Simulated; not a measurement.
Consider VN in the rock salt structure (space group Fm-3m, No. 225; a = 4.118 Å; relaxed with 0.1 eV smearing). Axes: x, y, z lie along the cube axes.

(Cell as relaxed with PBE.)

Levels (PAW, earlier PAW set): PBE (420 eV, scalar-relativistic without spin-orbit coupling); r2SCAN (500 eV, no spin-orbit coupling).

Each level relaxes its own structure.

```json
[
 {"base": "volume per atom", "PBE": "8.73 Å³", "r2SCAN": "8.74 Å³"},
 {"base": "lattice parameter a", "PBE": "4.118 Å", "r2SCAN": "4.119 Å"},
 {"base": "band gap", "PBE": "zero", "r2SCAN": "zero"},
 {"base": "largest site moment", "PBE": "0.00 μB", "r2SCAN": "0.67 μB"}
]
```

One thing is altered: uniaxial strain ε_yy = +2.55 %, all other strain components held at zero, atoms relaxed at fixed cell.

```json
[
 {"quantity": "stress (xx, yy, zz, yz, xz, xy; compression positive)", "PBE": "(-4.0, -13.2, -4.0, 0.0, 0.0, 0.0) GPa", "r2SCAN": "…"},
 {"quantity": "energy relative to the base (free energy F)", "PBE": "+9.7 meV/atom", "r2SCAN": "…"},
 {"quantity": "band gap", "PBE": "zero", "r2SCAN": "…"}
]
```

Question: Predict the r2SCAN column.

Answer: 
- stress (xx, yy, zz, yz, xz, xy; compression positive), r2SCAN: (-1.4, -8.8, -1.4, 0.0, 0.0, 0.0) GPa
- energy relative to the base (free energy F), r2SCAN: +6.5 meV/atom
- band gap, r2SCAN: zero

PBE's energy relative to the base lies 3.2 meV/atom above r2SCAN's; the two agree on the band gap. Neither level is exact; r2SCAN is the comparison here, not a measurement.

Other magnetic orders, which the real material may have, were not ruled out. Whether these cells are dynamically stable was not tested. Starting moments died away, wholly or in part, for the base; another magnetic solution may exist. Spin-polarised in the final run: r2SCAN uniaxial strain ε_yy = +2.55 % and r2SCAN base; the other runs are not.
